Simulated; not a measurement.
Migration barriers: interstitial Cu in cubic BaZrO3, charge state +1

Defect migration in cubic BaZrO3: interstitial Cu, charge state +1. These are PBE, PAW (plane waves to 420 eV) values and carry that method's errors.

60-site cell at the relaxed PBE lattice, the Γ point alone, smearing 0.01 eV, spin-restricted, no finite-size correction. Energies are static. Spin-orbit coupling is left out. In experiment BaZrO3 stays cubic on cooling, but its octahedra tilt easily, so the defect can set off distortions of the whole cell. The charge state is imposed; whether it is stable for some Fermi level was not computed. Sites that were not tried may lie lower.

Barriers: single points on a 2×2×2 k-point mesh shifted by half a step at the bands' geometries (they differ from the bands' own by up to 0.13 eV, and are uncertain by about as much). The start site's energy over the lowest site is from the same mesh; the Γ point alone gives 0.17 eV, so it is only rough.

```
Route                                       Start site over the lowest site run (eV)  Hop (Å)  Forward barrier (eV)  Backward barrier (eV)            Neighbours at the start                       Neighbours at the saddle  Saddle order  Forward, on the band's own sampling (eV)
------------------------------------------  ----------------------------------------  -------  --------------------  ---------------------  ---------------------------------  ---------------------------------------------  ------------  ----------------------------------------
a concerted move, in which Cu travels most                                      0.37     2.66                  1.01                   1.01  O at 1.90, O at 1.92, O at 2.22 Å  Ba at 2.36; O at 1.89, O at 1.99, O at 2.04 Å  inconclusive                                      1.14
```

Paths come from climbing-image nudged elastic band runs.   A further band (a concerted move, in which Cu travels most, 2.66 Å) gave 1.25 eV forward on its own sampling, 1.25 eV above the lowest site run, but a shoulder points to a second hump between its images, so it is not taken as a result.

The whole set of runs took around 4 core-hours (rough).
